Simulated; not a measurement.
fcc Al (1 1 0) on alpha cristobalite (1 0 0), 1 H added to 3 surface sites at each interface (film strained to the substrate, started from cuts of the bulks and a machine-learned relaxation)

A periodic stack without vacuum, fcc Al (1 1 0) on alpha cristobalite (1 0 0), 1 H added to 3 surface sites at each interface (film strained to the substrate, started from cuts of the bulks and a machine-learned relaxation): substrate slab Si12O22, film Al24H2 (one H at each interface, bound to Al), surface cells [[0, 1], [-1, 0]] and [[-1, 2], [-1, -1]], film strained by +1.4 and +2.7 %, outermost planes OSi/OSi and Al/Al as cut, which need not be the usual terminations and can put a slab off its formula.

The start was prepared with a machine-learned potential, and the result is one local minimum, with the in-plane cell held and forces under 0.04 eV/Å; the film can end far from its bulk form.

The numbers are results of PBE (plane waves to 420 eV, PAW), not measurements. Spin–orbit coupling is left out; the runs are not spin-polarised; PBE gaps are too small against experiment. Its k-point mesh 4×5×1, Fermi–Dirac width 0.05 eV.

```
Quantity                                                                                   Result
--------------------------------------------------------------------------------  ---------------
interface area                                                                            36.1 Å²
period                                                                                    27.06 Å
gaps between the outermost planes at the two interfaces (Si to added H)           0.87 and 0.85 Å
Al–Si contacts across the interfaces within 1.22 times the sum of covalent radii   4, mean 2.51 Å
```

```
CELL_PARAMETERS angstrom
      7.09484    -0.00379     0.24304
     -0.00319     5.08000     0.17765
      2.71931    -0.73368    27.15589
ATOMIC_POSITIONS crystal
  Si 0.75088 0.94147 0.11919
  Si 0.30505 0.34193 0.02410
  Si 0.51318 0.44032 0.11387
  Si 0.06416 0.82520 0.02736
  O  0.87958 0.91216 0.06556
  O  0.56805 0.74661 0.12115
  O  0.47773 0.39628 0.05668
  O  0.68430 0.24679 0.12571
  O  0.23879 0.03324 0.03258
  O  0.86398 0.86751 0.16484
  O  0.12492 0.53167 0.04602
  O  0.32198 0.37220 0.15101
  Si 0.66090 0.93569 0.30595
  Si 0.21102 0.31261 0.20581
  Si 0.42552 0.43507 0.29936
  Si 0.96937 0.81176 0.21277
  O  0.83960 0.87198 0.26471
  O  0.48352 0.74514 0.29785
  O  0.34047 0.37407 0.24866
  O  0.60910 0.24524 0.30083
  O  0.15523 0.00202 0.20919
  O  0.71069 0.88382 0.36148
  O  0.02455 0.50129 0.21345
  O  0.27818 0.37791 0.34878
  Si 0.56781 0.92104 0.48802
  Si 0.10975 0.31375 0.39309
  Si 0.32886 0.40289 0.48551
  Si 0.86520 0.81115 0.39794
  O  0.76747 0.83738 0.45527
  O  0.39883 0.71138 0.47906
  O  0.17344 0.35698 0.44756
  O  0.51298 0.21243 0.46722
  O  0.04723 0.00829 0.38802
  O  0.93188 0.50869 0.38771
  Al 0.21030 0.79527 0.62410
  Al 0.54429 0.45500 0.62410
  Al 0.88082 0.12664 0.62342
  Al 0.23238 0.29972 0.57601
  Al 0.57170 0.95659 0.57892
  Al 0.90042 0.62962 0.57892
  Al 0.82484 0.11929 0.72853
  Al 0.15746 0.78748 0.72886
  Al 0.49116 0.45117 0.72858
  Al 0.84942 0.62226 0.68076
  Al 0.18355 0.28919 0.67971
  Al 0.51615 0.95434 0.68038
  Al 0.43646 0.44614 0.83230
  Al 0.77068 0.11464 0.83210
  Al 0.10294 0.78106 0.83306
  Al 0.46217 0.94833 0.78418
  Al 0.79554 0.61634 0.78425
  Al 0.12880 0.28457 0.78380
  Al 0.04404 0.78668 0.93640
  Al 0.38560 0.44327 0.93392
  Al 0.71468 0.11213 0.93402
  Al 0.07171 0.28351 0.88904
  Al 0.40671 0.94321 0.88819
  Al 0.74165 0.61258 0.88942
  H  0.94595 0.61111 0.52026
  H  0.68187 0.08465 0.99276
```
